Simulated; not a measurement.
**SnS2, response to strain**

Start from SnS2 in the CdI2 type structure (space group P-3m1, No. 164; a = 3.669 Å, c = 5.808 Å; layered, stacked along the Cartesian z axis). Axes: x lies along a and z along c of the hexagonal cell.

Strains are applied to the cell and any free atomic positions relax; under biaxial strain the out-of-plane vector relaxes too; under stress the whole cell relaxes.

Level of theory: PBE-D3(BJ)/PAW, no spin-orbit coupling, earlier PAW set.

Notes on the quantities. electron mass: principal values.

```tsv
case	band gap	electron mass	smallest direct gap	gap character
base	1.27 eV	0.24, 0.45, 0.76 mₑ (off the special points)	1.70 eV	indirect, K–Γ (87 % along) → k = (0, 0.400, 1/3) in the run's primitive reciprocal basis
biaxial strain −2.63 %, plane normal [001], relaxed out of plane	1.38 eV	0.22, 0.60, 0.70 mₑ (off the special points)	1.90 eV	indirect, k = (0, 0.100, 0.167) in the run's primitive reciprocal basis → L–M (33 % along)
biaxial strain +1.78 %, plane normal [001], relaxed out of plane	1.05 eV	0.25, 0.43, 0.81 mₑ (off the special points)	1.23 eV	indirect, Γ → k = (0, 0.400, -1/3) in the run's primitive reciprocal basis
uniaxial stress, 0.5 GPa compression along x	1.28 eV	0.24, 0.62, 0.78 mₑ (off the special points)	1.74 eV	indirect, Γ–C (13 % along) → k = (-1/2, 0, 1/3) in the run's primitive reciprocal basis
```

The biaxial rows use another choice of in-plane cell vectors than the base, so k = (0, 0.400, -1/3) under tension is the same valley as the base's (0, 0.400, 1/3). Band edges are the extremes among the sampled k-points (mesh and standard path), not refined between them. Masses are band curvatures over ±0.01 Å⁻¹ around those points, so jumps in mass between rows, and the small gap change under uniaxial stress, may come from the sampling. Beyond what the load breaks, stability against distortions was not tested. Labels are those of the standard path for the cell's own space group.
